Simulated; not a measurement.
Formation energies of neutral defects against the elements (graphite for carbon, diatomic gases, S8), in metastable alpha Ga2O3 (eV), each at one geometry relaxed with PBE and evaluated with PBE, r2SCAN. Cell and caveats: 120-site cell; 2×2×2 Γ-centred k-points; charged states image-corrected; no spin–orbit coupling; finite-size errors of tenths of an eV; flagged in the runs: for some of the defects a host whose relaxation on this sampling wasn't shown to rest, a strain field that reaches the edge of the cell.

| defect | x: PBE (eV) | y: r2SCAN (eV) |
|---|---|---|
| Al on the Ga site | -2.85 | -2.81 |
| Si on the Ga site | -0.71 | -0.02 |
| In on the Ga site | 1.15 | 0.71 |
| Ge on the Ga site | 1.80 | 2.41 |
| Cl on the O site | 4.56 | 4.62 |
| H on the O site | 4.57 | ? |

Fit a straight line to the 5 complete rows and predict the last.

Means: x = 0.790, y = 0.982; Sxx = 30.862, Sxy = 30.365. Slope 30.365 / 30.862 = 0.98, intercept 0.982 − 0.98 × 0.790 = 0.21 eV; the rows scatter by 0.53 eV about the line, and R² = 0.97. Prediction: 0.21 + 0.98 × 4.57 = 4.69 eV. The calculation gave 5.34 eV, 0.65 eV above the line, within twice its scatter.
